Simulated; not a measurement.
## Carrier properties of AlN (P6_3mc)

Consider the following.

```
CELL_PARAMETERS angstrom
      3.11376     0.00000     0.00000
     -1.55688     2.69660     0.00000
      0.00000     0.00000     4.98368
ATOMIC_POSITIONS crystal
  Al 0.33333 0.66667 0.99651
  Al 0.66667 0.33333 0.49651
  N  0.33333 0.66667 0.37849
  N  0.66667 0.33333 0.87849
```

Calculation: HSE06, rigid bands (plane waves, PAW, scalar-relativistic). Cell: cell and atoms relaxed with PBEsol.

```json
{
  "band_gap": "5.54 eV",
  "electron conductivity mass (300 K, dilute)": "0.31 (x), 0.31 (y), 0.30 (z) mₑ",
  "hole conductivity mass (300 K, dilute)": "3.4 (x), 3.4 (y), 0.38 (z) mₑ",
  "effective density of states N_c (300 K)": "4.2e18 cm⁻³",
  "effective density of states N_v (300 K)": "5.3e19 cm⁻³",
  "density_of_states_mass_electrons": "0.30 mₑ",
  "density_of_states_mass_holes": "1.64 mₑ",
  "Seebeck coefficient, n-type 1e19 cm⁻³, 300 K": "-157 μV/K",
  "Seebeck coefficient, p-type 1e19 cm⁻³, 300 K": "363 μV/K",
  "best p-type power factor at 300 K for τ = 10 fs (best axis; densities from 1e16 to 1e21 cm⁻³ tried, whether or not they can be reached)": "15.9 μW/(cm·K²) at 1e20 cm⁻³"
}
```

Rigid bands; masses and Seebeck coefficients take one relaxation time τ for all states and one kind of carrier; polarons and phonon drag are left out. Spin-orbit coupling is left out; where it splits the top of the valence band, N_v and the p-type Seebeck coefficient come out somewhat high without it. Geometry: cell and atoms relaxed with PBEsol.
